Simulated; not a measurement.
Start from Li$_{2}$Se in the anti-fluorite structure (space group Fm-3m, No. 225; a = 5.9448 Å). Axes: x, y, z lie along the cube axes.

Structures relaxed with PBEsol (plane waves to 420 eV, PAW, no SOC).

Base:

Simulated powder pattern, Co Kα, λ = 1.79026 Å (kinematic, ideal powder, no thermal factors, no anomalous dispersion; the 14 strongest lines at most, above 2 %, up to 2θ = 90°):

| 2θ (°) | I/Imax (%) | hkl |
|---|---|---|
| 30.24 | 100 | (111) |
| 35.05 | 38 | (200) |
| 50.41 | 46 | (220) |
| 59.92 | 44 | (311) |
| 62.88 | 9.5 | (222) |
| 74.07 | 7.6 | (400) |
| 82.04 | 19 | (331) |
| 84.66 | 13 | (420) |

Now apply this change: tensile biaxial strain of 1.25 % in the plane normal to [111], as in epitaxy on a mismatched substrate; the out-of-plane cell vector and the atoms relax.

### Question
How do the reflections move or split?

### Answer

Simulated powder pattern, Co Kα, λ = 1.79026 Å (kinematic, ideal powder, no thermal factors, no anomalous dispersion; the 14 strongest lines at most, above 2 %, up to 2θ = 90°):

```json
[
 {"2θ (°)": "29.91", "I/Imax (%)": "100", "hkl": "(1 1 -1)"},
 {"2θ (°)": "30.40", "I/Imax (%)": "32", "hkl": "(111)"},
 {"2θ (°)": "34.82", "I/Imax (%)": "51", "hkl": "(200)"},
 {"2θ (°)": "49.75", "I/Imax (%)": "31", "hkl": "(2 0 -2)"},
 {"2θ (°)": "50.39", "I/Imax (%)": "30", "hkl": "(220)"},
 {"2θ (°)": "59.14", "I/Imax (%)": "15", "hkl": "(1 1 -3)"},
 {"2θ (°)": "59.43", "I/Imax (%)": "29", "hkl": "(3 1 -1)"},
 {"2θ (°)": "60.00", "I/Imax (%)": "14", "hkl": "(311)"},
 {"2θ (°)": "62.16", "I/Imax (%)": "9.6", "hkl": "(2 2 -2)"},
 {"2θ (°)": "73.52", "I/Imax (%)": "10", "hkl": "(400)"},
 {"2θ (°)": "80.85", "I/Imax (%)": "12", "hkl": "(3 1 -3)"},
 {"2θ (°)": "81.59", "I/Imax (%)": "6.1", "hkl": "(3 3 -1)"},
 {"2θ (°)": "83.50", "I/Imax (%)": "8.8", "hkl": "(4 0 -2)"},
 {"2θ (°)": "84.49", "I/Imax (%)": "8.6", "hkl": "(420)"}
]
```

The indices refer to the base's conventional cell; one index is shown for lines that coincide. The space group is now R-3m (No. 166).

No phonon test of stability was made.

The program is a code for electronic structure.
